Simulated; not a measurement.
# Cu(Ga,Sc)O2: Cu₄GaSc₃O₈

A 16-atom cell of Cu(Ga,Sc)O2 started in the delafossite structure, site fractions Ga 0.250, Sc 0.750, short-range order -0.33 in the first shell of the mixed sites (0 is random, a negative value favours unlike neighbours), space group C2/m at the end, an ordered arrangement that its symmetry holds.

Methods: PBE (plane waves to 420 eV, PAW); HSE06 (plane waves to 420 eV, PAW). Geometries and values that name no level are of the first. Scalar-relativistic, without spin–orbit coupling; PBE gaps are too small against experiment. Its k-point mesh 5×4×4, Fermi–Dirac width 0.01 eV. HSE06 ran on meshes of its own (3×3×3); its edges and gaps are taken over the mesh and over extra points off it, mostly where PBE has its edges.

```
Property                                                                                                                                                                                                                  Result
----------------------------------------------  --------------------------------------------------------------------------------------------------------------------------------------------------------------------------------
volume per atom                                                                                                                                                                                                         12.64 Å³
O–Sc bonds                                                                                                                                                                          2.127 Å on average, from 2.103 to 2.140 (18)
Cu–Sc distances                                                                                                                                                                     3.418 Å on average, from 3.388 to 3.447 (18)
Cu–O bonds                                                                                                                                                                           1.845 Å on average, from 1.844 to 1.848 (8)
Ga–O bonds                                                                                                                                                                           2.046 Å on average, from 2.045 to 2.047 (6)
check of the structure type                     not passed: over a tenth of the atoms count other neighbours than the ideal type within 1.2 times their shortest bond (scaled by covalent radii), so no mixing enthalpy is given; each Cu still has two O neighbours and each Ga and Sc six, as in delafossite
PBE gap over the mesh and a search of the zone                                                                                                                                                                           1.52 eV
HSE06 gap (3×3×3 mesh)                                                                                                                                                                                                   2.91 eV
```

```yaml
crystal:
  lattice:
    - [3.19317, 5.53134, 0.00059]
    - [3.19376, -5.53168, -0.00001]
    - [-1.59720, -0.92215, -5.72650]
  atoms:
    - { symbol: Sc, position: [0.50000, 0.25000, 0.50000] }
    - { symbol: Sc, position: [0.50000, 0.75000, 0.50000] }
    - { symbol: Ga, position: [0.00000, 0.25000, 0.50000] }
    - { symbol: Sc, position: [0.00000, 0.75000, 0.50000] }
    - { symbol: Cu, position: [0.00000, 0.48660, 0.00000] }
    - { symbol: Cu, position: [0.00000, 0.01340, 0.00000] }
    - { symbol: Cu, position: [0.49035, 0.49518, 0.00062] }
    - { symbol: Cu, position: [0.50965, 0.00482, 0.99938] }
    - { symbol: O, position: [0.10090, 0.06002, 0.32201] }
    - { symbol: O, position: [0.10090, 0.54088, 0.32200] }
    - { symbol: O, position: [0.61980, 0.05990, 0.32153] }
    - { symbol: O, position: [0.60774, 0.55387, 0.32317] }
    - { symbol: O, position: [0.89910, 0.43998, 0.67799] }
    - { symbol: O, position: [0.89910, 0.95912, 0.67800] }
    - { symbol: O, position: [0.38020, 0.44010, 0.67847] }
    - { symbol: O, position: [0.39226, 0.94613, 0.67683] }
```
